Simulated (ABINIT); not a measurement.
```xyz
4
Lattice="3.9396 0.0000 0.0000 0.0000 3.9396 0.0000 0.0000 0.0000 3.9396" Properties=species:S:1:pos:R:3 pbc="T T T"
Ti     0.0000     0.0000     0.0500
Pt     0.0000     1.9698     1.9698
Pt     1.9698     0.0000     1.9698
Pt     1.9698     1.9698     0.0000
```

Method: PBE, PAW (JTH v2.0 PBE PAW) (plane waves; ABINIT).

The set-up and first iterations of an ABINIT log for Pt₃Ti (P4mm, 4 atoms in the cell):

```
 Symmetries : space group P4 m m (# 99); Bravais tP (primitive tetrag.)

 -outvars: echo values of preprocessed input variables --------
            acell      7.4447650731E+00  7.4447650731E+00  7.4447650731E+00 Bohr
             ecut      3.00000000E+01 Hartree
           enunit           2
              ixc     -101130
         kptrlatt        4    0    0      0    4    0      0    0    4
          kptrlen      2.97790603E+01
            natom           4
            nband          21
            ngfft          40      40      40
          ngfftdg          54      54      54
             nkpt          18
            nstep          50
             nsym           8
           ntypat           2
           occopt           7
        pawecutdg      6.00000000E+01 Hartree
          spgroup          99
           tolvrs      1.00000000E-10
           tsmear      3.67493000E-03 Hartree
            typat      1  2  2  2
           useylm           1
             xred      0.0000000000E+00  0.0000000000E+00  1.2692000000E-02
                       0.0000000000E+00  5.0000000000E-01  5.0000000000E-01
                       5.0000000000E-01  0.0000000000E+00  5.0000000000E-01
                       5.0000000000E-01  5.0000000000E-01  0.0000000000E+00
            znucl       22.00000   78.00000

== DATASET  1 ==================================================================

 Real(R)+Recip(G) space primitive vectors, cartesian coordinates (Bohr,Bohr^-1):
 R(1)=  7.4447651  0.0000000  0.0000000  G(1)=  0.1343226  0.0000000  0.0000000
 R(2)=  0.0000000  7.4447651  0.0000000  G(2)=  0.0000000  0.1343226  0.0000000
 R(3)=  0.0000000  0.0000000  7.4447651  G(3)=  0.0000000  0.0000000  0.1343226
 Unit cell volume ucvol=  4.1262258E+02 bohr^3
 Angles (23,13,12)=  9.00000000E+01  9.00000000E+01  9.00000000E+01 degrees

 Coarse grid specifications (used for wave-functions):

 getcut: wavevector=  0.0000  0.0000  0.0000  ngfft=  40  40  40
         ecut(hartree)=     30.000   => boxcut(ratio)=   2.17913

 Fine grid specifications (used for densities):

 getcut: wavevector=  0.0000  0.0000  0.0000  ngfft=  54  54  54
         ecut(hartree)=     60.000   => boxcut(ratio)=   2.08019

   5.08929076E+03                                ecore*ucvol(ha*bohr**3)

_setup2: Arith. and geom. avg. npw (full set) are    3233.078    3233.061
--- !BeginCycle
solver: {iscf: 17, nstep: 50, nline: 4, wfoptalg: 10, }
tolerances: {tolvrs: 1.00E-10, }
...

     iter   Etot(hartree)      deltaE(h)  residm     nres2
 ETOT  1  -135.00751752088    -1.350E+02 7.963E+00 7.417E+01
 ETOT  2  -140.36963500022    -5.362E+00 6.529E-01 1.514E+02
 ETOT  3  -139.93480694437     4.348E-01 5.015E-02 4.998E+01
 ETOT  4  -139.81082570051     1.240E-01 1.734E-01 2.903E+00
 ETOT  5  -139.83139178326    -2.057E-02 1.598E-02 2.594E+00
```

Will this run converge, and how will it end?

The run ended unconverged after 50 iterations. It gives no final result for the task that was set. The 21 bands just hold the 42 valence electrons, so every band is forced full and none is left empty. A metal such as this one needs partly filled and empty bands, so the Fermi energy, forces and stress below aren't those of its ground state. The log goes on:

```
   [... 41 lines left out ...]
 ETOT 47  -139.83872433600    -3.357E-06 3.283E-05 2.058E-04
 ETOT 48  -139.83872817014    -3.834E-06 2.548E-05 2.376E-04
 ETOT 49  -139.83873111884    -2.949E-06 2.524E-05 1.009E-04
 ETOT 50  -139.83873412718    -3.008E-06 2.356E-05 3.353E-05

 Cartesian components of stress tensor (hartree/bohr^3)
  sigma(1 1)= -6.87152513E-05  sigma(3 2)=  0.00000000E+00
  sigma(2 2)= -6.87152513E-05  sigma(3 1)=  0.00000000E+00
  sigma(3 3)= -8.00021323E-05  sigma(2 1)=  0.00000000E+00
 scprqt:  WARNING -
  nstep=   50 was not enough SCF cycles to converge;
  density residual=  3.353E-05 exceeds tolvrs=  1.000E-10

 ----iterations are completed or convergence reached----

 reduced coordinates (array xred) for    4 atoms
       0.000000000000      0.000000000000      0.012692000000
       0.000000000000      0.500000000000      0.500000000000
       0.500000000000      0.000000000000      0.500000000000
       0.500000000000      0.500000000000      0.000000000000
 cartesian forces (eV/Angstrom) at end:
    1     -0.00000000000000    -0.00000000000000    -0.13529597084496
    2     -0.00000000000000    -0.00000000000000     0.05848394514849
    3     -0.00000000000000    -0.00000000000000     0.05848394514849
    4     -0.00000000000000    -0.00000000000000     0.01832808054798
 frms,max,avg= 4.6081144E-02 1.3529597E-01   0.000E+00  0.000E+00  6.289E-04 e/A
 length scales=  7.444765073116  7.444765073116  7.444765073116 bohr
   [... lines left out ...]
 Fermi (or HOMO) energy (hartree) =   0.41686   Average Vxc (hartree)=  -0.44748
 Fermi (or HOMO) energy (eV) =  11.34321   Average Vxc (eV)= -12.17650
   [... lines left out ...]
local_psp           : -6.02739310954591E+01
internal            : -1.39833123795916E+02
'-kT*entropy'       : -2.74841354891081E-15
total_energy        : -1.39833123795916E+02
total_energy_eV     : -3.80505280795358E+03
...

-Cartesian components of stress tensor (GPa)         [Pressure=  2.1324E+00 GPa]
- sigma(1 1)= -2.02167215E+00  sigma(3 2)=  0.00000000E+00
- sigma(2 2)= -2.02167215E+00  sigma(3 1)=  0.00000000E+00
- sigma(3 3)= -2.35374360E+00  sigma(2 1)=  0.00000000E+00

 Calculation completed.
```

The starting cell has typed, rounded lattice constants, without a prior relaxation at this level. Its lattice was rescaled by up to half a per cent. One atom was moved a little off its site on purpose.

The run was DFT, PBE, plane waves, PAW (JTH v2.0 PBE PAW). Main settings of its input:

```
key                                            value
----------  ----------------------------------------
pseudos     [Ti.GGA_PBE-JTH.xml, Pt.GGA_PBE-JTH.xml]
ecut                                           60 Ry
pawecutdg                                     120 Ry
occopt                                             7
tsmear                                 0.00367493 Ha
ngkpt                                          4 4 4
nshiftk                                            1
shiftk                                         0 0 0
potentials                          JTH v2.0 PBE PAW
nband                                             21
kptopt                                             1
nstep                                             50
```

These are the values that this program gave, and no reference: the one-centre exchange-correlation terms come from a truncated expansion.
